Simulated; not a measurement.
Starting structure for a constructed model of the (111) surface of fcc Rh, a pseudomorphic layer of W in the host's stacking (bottom of the slab: a bare face, its two planes held).

```xyz
7
Lattice="2.7082 0.0000 0.0000 -1.3541 2.3454 0.0000 0.0000 0.0000 30.0000" Properties=species:S:1:pos:R:3 pbc="T T T"
Rh     0.0000     1.5636     8.0988
Rh     1.3541     0.7818    10.3101
Rh     0.0000     0.0000    12.5213
Rh     0.0000     1.5636    14.7326
Rh     1.3541     0.7818    16.9439
Rh     0.0000     0.0000    19.1551
W      0.0000     1.5636    21.9012
```

These are PBE (plane waves to 420 eV, PAW) values and carry that method's errors.

Set-up: 7 atoms, 13.8 Å thick at the start with caps and adatoms (thin: gaps and levels are the slab's own); mesh 16x16x1; 0.1 eV smearing; dipole correction on; 2 atoms held, the rest relaxed; start symmetry kept, larger cells not searched; no spin, no spin-orbit, no U. Held atoms (counted from 1): 1, 2.

Problem. Which atoms move most when this structure relaxes, how far, and what energy is gained?

Solution. the energy falls by 0.72 eV. In PBE it lies 0.05 eV a 1x1 cell over the lowest computed structure of the same composition (a pseudomorphic layer of W in the other hollow). Moves over a fifth of the largest (Å, atoms counted from 1):

```csv
atom,Δx,Δy,Δz
W7,0.00,0.00,-0.50
```

Path of the relaxation:

```
step  E − E_final (eV)  largest force component (eV/Å)
----  ----------------  ------------------------------
1                0.721                           1.684
2                0.216                           1.414
3                0.034                           0.758
4                0.006                           0.347
5                0.000                           0.015
6                0.000                           0.014
```
